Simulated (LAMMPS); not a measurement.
One boundary with several potentials: a symmetric tilt boundary about [001] in Ni (fcc), boundary plane (720) of one grain on (7-20) of the other, Σ53.

Potentials compared:
- EAM-type CuNi.eam.alloy: classical force field (static), pair style eam/alloy, file CuNi.eam.alloy (LAMMPS); Onat and Durukanoglu, J Phys Cond Matt, 26, 035404 (2014)
- EAM-type NiAlH_jea.eam.alloy: classical force field (static), pair style eam/alloy, file NiAlH_jea.eam.alloy (LAMMPS); Moody and Baskes, Modell Sim Mater Sci Eng, 3, 289-307 (1995)
- EAM-type smf7: classical force field (static), pair style eam, the elements' _smf7.eam files (smf7) (LAMMPS); Foiles, Phys Rev B 32, 7685 (1985)
- EAM-type universal-3 set of Foiles, Baskes and Daw: classical force field (static), pair style eam, the elements' _u3.eam files (universal-3 set of Foiles, Baskes and Daw) (LAMMPS); Foiles et al, Phys Rev B, 33, 7983 (1986)

```
potential                                              energy  excess volume  lattice constant
--------------------------------------------------  ---------  -------------  ----------------
EAM-type CuNi.eam.alloy                             1.23 J/m²         0.35 Å           3.520 Å
EAM-type NiAlH_jea.eam.alloy                        1.19 J/m²         0.40 Å           3.520 Å
EAM-type smf7                                       1.46 J/m²         0.34 Å           3.520 Å
EAM-type universal-3 set of Foiles, Baskes and Daw  1.39 J/m²         0.36 Å           3.520 Å
```
